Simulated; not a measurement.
GaP under load (space group R3m), r2SCAN with spin-orbit coupling, rigid bands. Condition of this run: biaxial stress in (111) of -1.4 GPa (compression positive) (the target of the relaxation). Band gap 1.78 eV, N_c = 4.07e19 cm⁻³ and N_v = 1.07e19 cm⁻³ at 300 K, conductivity masses of 0.340 mₑ (electrons) and 0.392 mₑ (holes), from the conductivity averaged over directions. Take k_BT = 0.02585 eV.

**Question.** What thermal injection velocity √(2k_BT/πm) do these averaged masses give for a ballistic channel?

**Answer.** 9.23e6 cm/s for electrons and 8.59e6 cm/s for holes, a ratio of √(m_h/m_e) = 1.07, for dilute carriers. Under this load the masses depend on direction, most strongly for holes, so the limit of a real channel depends on its orientation.

**Question.** What built-in voltage has an abrupt junction with N_A = 1e17 and N_D = 1e18 cm⁻³, all dopants ionised?

**Answer.** V_bi = E_g/e − (k_BT/e) ln(N_c N_v/(N_A N_D)) = 1.78 − 0.02585 × 8.38 = 1.56 V, for the computed gap.

**Question.** Find the intrinsic carrier density and the intrinsic Fermi level.

**Answer.** n_i = √(N_c N_v) exp(−E_g/2k_BT) = 2.09e19 × exp(−34.43) = 2.3e4 cm⁻³. The level lies (k_BT/2) ln(N_v/N_c) = -17 meV from mid-gap (positive towards the conduction band). Each 0.1 eV added to the gap lowers n_i by a factor of 6.9.

Rigid bands with the computed gap; masses take one relaxation time for all states. Geometry: cell and atoms relaxed with PBEsol.
